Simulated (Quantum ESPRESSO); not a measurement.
Output of a Quantum ESPRESSO run (abridged):

```
     Message from routine setup:
     using ibrav=0 with symmetry is DISCOURAGED, use correct ibrav instead
     G-vector sticks info
     --------------------
     sticks:   dense  smooth     PW     G-vecs:    dense   smooth      PW
     Sum        5203    2605    731               151385    53559    8099

     bravais-lattice index     =            0
     lattice parameter (alat)  =      10.2113  a.u.
     unit-cell volume          =    1565.6804 (a.u.)^3
     number of atoms/cell      =           16
     number of atomic types    =            2
     number of electrons       =       178.00
     number of Kohn-Sham states=          107
     kinetic-energy cutoff     =      40.0000  Ry
     charge density cutoff     =     320.0000  Ry
     scf convergence threshold =      1.0E-11
     mixing beta               =       0.3000
     number of iterations used =            8  plain     mixing
     Exchange-correlation= SLA  PW   PSX  PSC
                           (   1   4  10   8   0   0   0)

     crystal axes: (cart. coord. in units of alat)
               a(1) = (   1.000000   0.000000   0.000000 )
               a(2) = (   0.000000   1.955873   0.000000 )
               a(3) = (   0.000000   0.000000   0.751821 )

     reciprocal axes: (cart. coord. in units 2 pi/alat)
               b(1) = (  1.000000  0.000000  0.000000 )
               b(2) = (  0.000000  0.511281  0.000000 )
               b(3) = (  0.000000  0.000000  1.330104 )

     ./al_pbesol_v1.uspp.F.UPF
     Pseudo is Ultrasoft + core correction, Zval =  3.0
     Using radial grid of  893 points,  3 beta functions with:
     Q(r) pseudized with  8 coefficients,  rinner =    0.900   0.900   0.900
                                                       0.900   0.900

     ./pd_pbesol_v1.4.uspp.F.UPF
     Pseudo is Ultrasoft + core correction, Zval = 16.0
     Using radial grid of  887 points,  6 beta functions with:
   [... lines left out ...]
        13        Pd     tau(  13) = (   0.9054200   0.4549947   0.0000000  )
        14        Pd     tau(  14) = (   0.0945800   1.5008783   0.0000000  )
        15        Pd     tau(  15) = (   0.4054200   0.5229418   0.0000000  )
        16        Pd     tau(  16) = (   0.5945800   1.4329312   0.0000000  )

     number of k points=     6  Marzari-Vanderbilt smearing, width (Ry)=  0.0037
                       cart. coord. in units 2pi/alat
        k(    1) = (   0.1250000   0.1278202   0.1108420), wk =   0.3333333
        k(    2) = (   0.1250000   0.1278202   0.3325260), wk =   0.3333333
        k(    3) = (   0.1250000   0.1278202   0.5542101), wk =   0.3333333
        k(    4) = (   0.3750000   0.1278202   0.1108420), wk =   0.3333333
        k(    5) = (   0.3750000   0.1278202   0.3325260), wk =   0.3333333
        k(    6) = (   0.3750000   0.1278202   0.5542101), wk =   0.3333333

     Dense  grid:   151385 G-vectors     FFT dimensions: (  60, 120,  45)

     Smooth grid:    53559 G-vectors     FFT dimensions: (  48,  90,  32)

     Initial potential from superposition of free atoms

     starting charge     172.9858, renormalised to     178.0000

     negative rho (up, down):  7.601E-01 0.000E+00
     Self-consistent Calculation

     iteration #  1     ecut=    40.00 Ry     beta= 0.30
     Davidson diagonalization with overlap
     ethr =  1.00E-02,  avg # of iterations =  2.2

     negative rho (up, down):  7.546E-01 0.000E+00

     total energy              =   -2021.68122935 Ry
     estimated scf accuracy    <      25.42233655 Ry

     iteration #  2     ecut=    40.00 Ry     beta= 0.30
     Davidson diagonalization with overlap
     ethr =  1.00E-02,  avg # of iterations =  2.0

     negative rho (up, down):  7.620E-01 0.000E+00

     total energy              =   -2027.27352167 Ry
     estimated scf accuracy    <       1.19633737 Ry

     iteration #  3     ecut=    40.00 Ry     beta= 0.30
     Davidson diagonalization with overlap
     ethr =  6.72E-04,  avg # of iterations =  2.0

     negative rho (up, down):  7.662E-01 0.000E+00

     total energy              =   -2027.38627416 Ry
     estimated scf accuracy    <       0.12119343 Ry

   [... 11 blocks of this kind left out ...]

     iteration # 15     ecut=    40.00 Ry     beta= 0.30
     Davidson diagonalization with overlap
     ethr =  1.00E-13,  avg # of iterations =  2.0

     negative rho (up, down):  7.766E-01 0.000E+00

     total energy              =   -2027.39283058 Ry
     estimated scf accuracy    <          3.2E-11 Ry

     iteration # 16     ecut=    40.00 Ry     beta= 0.30
     Davidson diagonalization with overlap
     ethr =  1.00E-13,  avg # of iterations =  1.0

     negative rho (up, down):  7.766E-01 0.000E+00
     End of self-consistent calculation

          k = 0.1250 0.1278 0.1108 (  6697 PWs)   bands (ev):

   -34.9968 -34.9961 -34.9730 -34.9691 -34.9647 -34.9626 -34.9573 -34.9555
   -34.9504 -34.9499 -34.9387 -34.9298 -34.8885 -34.8741 -34.8675 -34.8637
   -34.8534 -34.8428 -34.7996 -34.7987 -34.7975 -34.7955 -34.7910 -34.7875
   -34.7720 -34.7633 -34.7086 -34.7028 -34.6208 -34.6207   6.1515   6.8248
     8.0745   8.8703   9.1250   9.4780   9.9523  10.1990  10.3374  10.4345
    10.5079  10.6230  10.6624  10.7147  10.7563  10.8482  10.9161  11.0154
    11.0217  11.0890  11.2249  11.2443  11.3849  11.4599  11.5804  11.6430
    11.8011  12.0695  12.1765  12.2540  12.2951  12.3946  12.5070  12.6527
    12.7640  12.8414  12.8704  13.0009  13.0451  13.1323  13.1737  13.2075
    13.2316  13.3052  13.3820  13.4825  13.5622  13.7013  13.7472  13.7574
    13.8264  14.0626  14.1237  14.2063  14.3848  14.5880  14.9320  15.3673
    15.7780  16.1914  16.2480  16.4051  16.9159  17.9219  18.1659  18.4286
    19.2408  19.8545  20.2034  20.5918  20.7715  20.8929  21.1462  21.2802
    21.6306  21.9195  22.2113

          k = 0.1250 0.1278 0.3325 (  6684 PWs)   bands (ev):

   -34.9984 -34.9976 -34.9798 -34.9742 -34.9687 -34.9638 -34.9600 -34.9573
   -34.9474 -34.9467 -34.9389 -34.9377 -34.8874 -34.8743 -34.8673 -34.8616
   -34.8534 -34.8451 -34.8063 -34.8009 -34.7944 -34.7934 -34.7890 -34.7804
   -34.7640 -34.7547 -34.7075 -34.7053 -34.6215 -34.6214   6.6800   7.2922
     8.3963   8.8484   9.1165   9.2986  10.1116  10.3024  10.4222  10.4949
    10.5504  10.7051  10.7255  10.8168  10.8891  10.9457  10.9692  11.0509
    11.2390  11.3044  11.3669  11.4470  11.5470  11.6685  11.7422  11.7950
    11.9029  11.9813  12.0771  12.1377  12.2095  12.2403  12.4112  12.4863
    12.5284  12.6295  12.7003  12.7952  12.8815  12.9919  13.0354  13.1423
    13.1700  13.2538  13.3056  13.3481  13.4146  13.4350  13.5603  13.6709
    13.7330  13.9776  14.0848  14.1617  14.2801  14.5737  14.8237  15.0147
    15.7771  15.9897  16.0794  16.4183  16.5461  16.8399  18.1324  18.5978
    18.8703  19.0429  19.3658  19.9312  20.0708  20.5851  20.9074  21.0526
   [... lines left out ...]
     the Fermi energy is    15.7529 ev
!    total energy              =   -2027.39283058 Ry
   [... lines left out ...]
     atom    5 type  1   force =    -0.00163730    0.00223777    0.00000000
     atom    6 type  1   force =     0.00163730   -0.00223777    0.00000000
     atom    7 type  2   force =     0.00070508    0.00090493   -0.00000000
     atom    8 type  2   force =    -0.00070508   -0.00090493    0.00000000
     atom    9 type  2   force =     0.00070508   -0.00090493    0.00000000
     atom   10 type  2   force =    -0.00070508    0.00090493   -0.00000000
     atom   11 type  2   force =     0.00000000    0.00000000    0.00000000
     atom   12 type  2   force =     0.00000000    0.00000000    0.00000000
     atom   13 type  2   force =     0.00059799    0.00290689    0.00000000
     atom   14 type  2   force =    -0.00059799   -0.00290689    0.00000000
     atom   15 type  2   force =     0.00059799   -0.00290689   -0.00000000
     atom   16 type  2   force =    -0.00059799    0.00290689   -0.00000000

     Total force =     0.008441     Total SCF correction =     0.000005

     negative rho (up, down):  7.766E-01 0.000E+00
          total   stress  (Ry/bohr**3)                   (kbar)     P=      -42.08
  -0.00029496   0.00000000   0.00000000          -43.39        0.00        0.00
   0.00000000  -0.00032530   0.00000000            0.00      -47.85        0.00
   0.00000000   0.00000000  -0.00023781            0.00        0.00      -34.98

   JOB DONE.
```

### Question
What input produced this log?

### Answer
Other spellings and defaults could give the same log, and not every line can be read from it. The input that was run (DFT, PBEsol, plane waves, GBRV 1.5 ultrasoft (PBESOL) pseudopotentials):

```fortran
&control
 calculation = 'scf'
 outdir = './tmp'
 pseudo_dir = './'
 tprnfor = .true.
 tstress = .true.
/
&system
 ibrav = 0
 nat = 16
 ntyp = 2
 ecutwfc = 40
 ecutrho = 320
 occupations = 'smearing'
 smearing = 'cold'
 degauss = 0.0036749
/
&electrons
 conv_thr = 1.0e-11
 mixing_beta = 0.3
/
ATOMIC_SPECIES
Al    26.9815  al_pbesol_v1.uspp.F.UPF
Pd   106.4200  pd_pbesol_v1.4.uspp.F.UPF
ATOMIC_POSITIONS crystal
Al    0.0000000000    0.0000000000    0.0000000000
Al    0.5000000000    0.5000000000    0.0000000000
Al    0.1639800000    0.3581200000    0.5000000000
Al    0.8360200000    0.6418800000    0.5000000000
Al    0.6639800000    0.1418800000    0.5000000000
Al    0.3360200000    0.8581200000    0.5000000000
Pd    0.1872000000    0.1060100000    0.5000000000
Pd    0.8128000000    0.8939900000    0.5000000000
Pd    0.6872000000    0.3939900000    0.5000000000
Pd    0.3128000000    0.6060100000    0.5000000000
Pd    0.0000000000    0.5000000000    0.0000000000
Pd    0.5000000000    0.0000000000    0.0000000000
Pd    0.9054200000    0.2326300000    0.0000000000
Pd    0.0945800000    0.7673700000    0.0000000000
Pd    0.4054200000    0.2673700000    0.0000000000
Pd    0.5945800000    0.7326300000    0.0000000000
K_POINTS automatic
4 2 6  1 1 1
CELL_PARAMETERS angstrom
   5.4036080000     0.0000000000     0.0000000000
   0.0000000000    10.5687710000     0.0000000000
   0.0000000000     0.0000000000     4.0625450000
```

The starting cell comes from a database of computed structures (which also holds hypothetical and non-ambient phases and stackings), without a prior relaxation at this level. Its lattice was rescaled by a random factor within 2.5 % of one. Spin polarisation is off. With a pressure of about -4 GPa the cell is away from its equilibrium volume at this level.
